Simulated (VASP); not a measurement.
**CsBr: band gap against strain**

CsBr (CsCl type, Pm-3m, 38.333 Å³/atom and stress up to 0.01 GPa in the relaxed cell, cube axes along x, y and z) under an equal strain ε along x and y, with z held. PBEsol in VASP (plane waves, PAW), 480 eV, 8×8×8 Γ-centred mesh, Gaussian smearing 0.05 eV; ions are relaxed, or left where forces stay under 0.02 eV/Å, within the symmetry of each cell. Gaps are the smallest on the run's k-mesh, which can miss an edge that lies off it, without spin-orbit coupling; in all rows the valence edge lies at Γ and the conduction edge at Γ.

Here s stands for strain and Eg for gap.

| strain (%) | gap (eV) |
|---|---|
| -3.00 | ? |
| -1.50 | 4.507 |
| -1.00 | 4.481 |
| -0.50 | 4.452 |
| 0.00 | 4.422 |

Fit Eg of the 4 rows that show it with a straight line. Means: s -0.75000, Eg 4.4655. About the means, the sum of products is -0.071000 and the sum of squares of s is 1.2500; the slope is their ratio. Least squares gives Eg = 4.4229 - 0.05680·s. Residuals (row less fit): -0.0011, 0.0013, 0.0007, -0.0009; standard error 0.0014 (degrees of freedom: 2). Over these rows the gap moves by -5.7 ± 0.1 eV per unit strain.

### Question
Estimate the missing Eg (s = -3.00); what did the run itself give?

### Answer
Eg = 4.4229 - 0.05680 × (-3.0) = 4.5933 eV. The calculation gives 4.514 eV, 0.0793 eV below the prediction (86.2 % of the range of Eg in the table). The row lies outside the fitted rows, so this is an extrapolation. From the scatter of the fitted rows alone, a prediction at this place has a standard error of 0.0033 eV, so the miss is 24.0 times that.

A polynomial of degree 2 through the 6 other runs of the series gives 4.537 there, so most of the miss is curvature that the fit leaves out. Spin-orbit coupling is left out, which can shift this property for CsBr. Rows are the converged runs of the series near zero and its far end, less any whose ions stayed unrelaxed beside relaxed ones; series whose fitted rows scatter by over a few per cent of the range, as at a crossing or softening among them, aren't shown in this form. Most that stay on the fit to the last digits aren't either.
